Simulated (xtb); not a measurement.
xtb 6.7.1, GFN1-xTB: Pd(Me)(H)(dadMe) (C[N]1=CC=[N](C)->[PdH]<-1[CH3]), 20 atoms. The geometry is a generated start, not checked to be a minimum at this level.

```
Quantity                  Result
-----------------  -------------
run flags                 --grad
method                  GFN1-xTB
--acc                1 (default)
--etemp (K)        300 (default)
basis functions               62
valence electrons             52
```

```xyz
20

Pd    -1.0729     0.3573    -0.0038
C     -1.4848     2.3426    -0.0161
H     -0.9801     2.7515     0.8757
H     -2.5173     2.6961    -0.0142
H     -0.9882     2.7390    -0.9189
H     -2.5626     0.1429    -0.0108
C     -1.2641    -2.8288     0.0000
N     -0.4515    -1.6511     0.0028
C      0.8294    -1.7584     0.0025
C      1.6352    -0.5714     0.0067
N      1.0742     0.5853     0.0059
C      1.9030     1.7542     0.0131
H     -1.9120    -2.8085    -0.8814
H     -0.6671    -3.7515     0.0006
H     -1.9151    -2.8104     0.8791
H      1.3311    -2.7297     0.0006
H      2.7237    -0.6818     0.0115
H      2.9730     1.5062     0.0093
H      1.6754     2.3511     0.8994
H      1.6706     2.3654    -0.8622
```

Charge 0 and multiplicity 1 are set for this test and not shown to be the ground state.

One run each on 1 thread. Values of broydamp tried: 0.02, 0.05, 0.1, 0.2, 0.4 (default), 0.6, 0.8, 1.

Task: Predict the course of the SCC iterations along this series.

Result: Fewest SCC iterations: 0.4 (default) with 12. The count rises to 26 at 0.02. All converge to one solution.

```csv
broydamp,SCC iterations,end
0.02,26,same solution
0.05,26,same solution
0.1,23,same solution
0.2,21,same solution
0.4 (default),12,same solution
0.6,15,same solution
0.8,17,same solution
1,18,same solution
```
